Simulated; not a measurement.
The parent structure is PbTiO$_{3}$ in the cubic perovskite structure (space group Pm-3m, No. 221).

```
CELL_PARAMETERS angstrom
      3.96644     0.00000     0.00000
      0.00000     3.96644     0.00000
      0.00000     0.00000     3.96644
ATOMIC_POSITIONS crystal
  Pb 0.00000 0.00000 0.00000
  Ti 0.50000 0.50000 0.50000
  O  0.00000 0.50000 0.50000
  O  0.50000 0.50000 0.00000
  O  0.50000 0.00000 0.50000
```

Cartesian axes are those of the cell as printed.

Levels (PAW): PBE (420 eV, spin-orbit coupling left out); r2SCAN (500 eV, spin-orbit coupling left out).

Its gap is 1.66 eV with PBE and 1.95 eV with r2SCAN.

Perturbation: tensor shear ε_xz = +2.49 % (engineering shear γ = 0.0498); the atoms relax in the strained cell.

With PBE the gap becomes 1.55 eV.

Question: If the r2SCAN correction stayed the same, what would the r2SCAN gap be, and what does the r2SCAN run give?

Answer: A rigid correction of +0.29 eV gives 1.84 eV. The r2SCAN run gives 1.85 eV, so the two effects roughly add.

Single points use the geometry relaxed with PBE. Spin-orbit coupling, missing from the scalar runs, can matter with Pb. Whether these cells are dynamically stable was not tested. All final runs are without spin polarisation. Many cubic perovskites are stable only at high temperature; tilts and polar distortions were not tested. This is not the structure that PbTiO3 has at room temperature and ambient pressure.
